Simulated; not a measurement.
Take CsCl in the CsCl type structure (space group Pm-3m, No. 221; a = 4.2053 Å) as the base. Axes: x, y, z lie along the cube axes.

(Cell as relaxed with PBE.)

Levels (PAW): PBE (420 eV, without spin-orbit coupling); r2SCAN (500 eV, scalar-relativistic without spin-orbit coupling).

Each level relaxes its own structure.

| base | PBE | r2SCAN |
|---|---|---|
| volume per atom | 37.18 Å³ | 35.49 Å³ |
| lattice parameter a | 4.205 Å | 4.140 Å |
| band gap | 5.01 eV | 5.91 eV |

Perturbation: the symmetric strain tensor [-0.0137 -0.0089 -0.0124; -0.0089 0.0027 0.0097; -0.0124 0.0097 0.0082]; the atoms relax in the strained cell.

```csv
quantity,PBE,r2SCAN
energy relative to the base (free energy F),+1.5 meV/atom,(withheld)
gap character,direct at Γ,(withheld)
shift of the gap caused by the change,-0.03 eV,(withheld)
shortest interatomic distance,3.606 Å,(withheld)
```

**Question.** Given the PBE results, estimate those of r2SCAN.

**Answer.** 
- energy relative to the base (free energy F), r2SCAN: +2.0 meV/atom
- gap character, r2SCAN: direct at Γ
- shift of the gap caused by the change, r2SCAN: -0.07 eV
- shortest interatomic distance, r2SCAN: 3.551 Å

PBE's energy relative to the base lies 0.5 meV/atom below r2SCAN's; PBE's shift of the gap caused by the change lies 0.04 eV above r2SCAN's; PBE's shortest interatomic distance lies 0.0557 Å above r2SCAN's (1.6 %); the two agree on the gap character. Neither level is exact; r2SCAN is the comparison here, not a measurement.

Whether these cells are dynamically stable was not tested. k-point labels follow each cell's own Brillouin zone.
